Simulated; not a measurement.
The reference is GaN in the wurtzite structure (space group P6_3mc, No. 186).

```
GaN
1.0
    3.18312     0.00000     0.00000
   -1.59156     2.75667     0.00000
    0.00000     0.00000     5.18363
Ga N
2 2
Direct
  0.66667   0.33333   0.00099
  0.33333   0.66667   0.50099
  0.66667   0.33333   0.62421
  0.33333   0.66667   0.12421
```

Cartesian axes are those of the cell as printed.

Calculations: r2SCAN/PAW, no spin-orbit coupling.

Base values:

```
Item       Result
--------  -------
Band gap  2.35 eV
```

The change: a free-standing slab of 2 layers (8 atoms, 4 a layer) is cut normal to the y axis, with 15 Å of vacuum and the in-plane cell held at bulk, and its atoms are relaxed. Each layer holds two atomic planes of one Ga and one N; d12 is the distance between the mean heights of the two outermost planes, which lie in the same layer.

Question: How does this affect the change of the spacing d12 from its bulk value of 0.919 Å?

Answer: The change of the spacing d12 from its bulk value of 0.919 Å amounts to -31.9 %.

Question: What does the calculation give for the band gap after the change?

Answer: The band gap falls by 0.07 eV, from 2.35 eV to 2.28 eV.

Question: Predict the new gap character.

Answer: The gap character comes out as indirect, Γ–X (38 % along) → Γ.

Stability against distortions was not tested. Labels are those of the standard path for the cell's own space group.
